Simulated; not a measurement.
An input (PBE-D3(BJ) (PAW; 420 eV plane waves; no spin-orbit coupling)):

Input:
```yaml
crystal:
  lattice:
    - [3.5685518121, 0, 0]
    - [-1.784275906, 3.090456524, 0]
    - [0, 0, 10.4192284091]
  atoms:
    - { symbol: As, position: [0.6666666667, 0.3333333333, 0.4328816925] }
    - { symbol: As, position: [0.3333333333, 0.6666666667, 0.5671183075] }
    - { symbol: As, position: [0.3333333333, 0.6666666667, 0.9328816925] }
    - { symbol: As, position: [0.6666666667, 0.3333333333, 0.0671183075] }
basis: { ecutwfc: 420, ecutrho_ratio: 4, xc_grid: 2, fft_grid_basis: typed }
kpoints: { mp_grid: { grid: [11, 11, 4] } }
hamiltonian:
  xc: pbe
  dispersion: d3bj
  pseudopotentials: { kind: paw }
scf: { occupations: { method: fermi_dirac, width: 0.05 }, convergence: { dr2_threshold: 0.0000000004 } }
output: { forces: true, stress: true }
checkpoint: { write: state.ck, write_every: 1000 }
```

### Question
Which set-up lines will the program print for symmetry, k-points, plane waves at Γ and bands?

### Answer
Space group P63/mmc (ITA 194) with 24 operations, k-points 48 of 484, 2237 plane waves at Γ, 35 bands.

Each relaxation kept the symmetry of its starting cell; stability was not tested.
